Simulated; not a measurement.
Consider LiCl in the rock salt structure (space group Fm-3m, No. 225; a = 5.150 Å). Axes: x, y, z lie along the cube axes.

Computed with PBE, no spin-orbit coupling.

Strains are applied to the cell and any free atomic positions relax; under biaxial strain the out-of-plane vector relaxes too.

One change was made to it. Results:

```json
[
 {"quantity": "valley order (the lowest conduction-band minima on the path, energy above the VBM, named in the base's zone)", "base": "Γ 6.26 eV; L along ⟨111⟩ 6.73 eV", "after": "Γ 6.22 eV; L along [1-1-1] 6.72 eV"},
 {"quantity": "energy relative to the base (free energy F)", "base": "0 meV/atom", "after": "+0.1 meV/atom"}
]
```

Task: Name the change that was made.
A) biaxial strain +0.50 %, plane normal [001], relaxed out of plane
B) biaxial strain −2.50 %, plane normal [001], relaxed out of plane
C) biaxial strain +3.00 %, plane normal [001], relaxed out of plane
D) biaxial strain +2.00 %, plane normal [001], relaxed out of plane

Result: A, biaxial strain +0.50 %, plane normal [001], relaxed out of plane. For comparison, the valley order in the other runs: biaxial strain +3.00 %, plane normal [001], relaxed out of plane gives Γ 6.02 eV; L along [1-1-1] 6.64 eV; biaxial strain +2.00 %, plane normal [001], relaxed out of plane gives Γ 6.10 eV; L along [1-1-1] 6.67 eV; biaxial strain −2.50 %, plane normal [001], relaxed out of plane gives Γ 6.35 eV; L along [1-1-1] 6.68 eV; X along [100] 7.77 eV.

The levels and masses belong to the bands next to the band gap. No phonon test of stability was made.
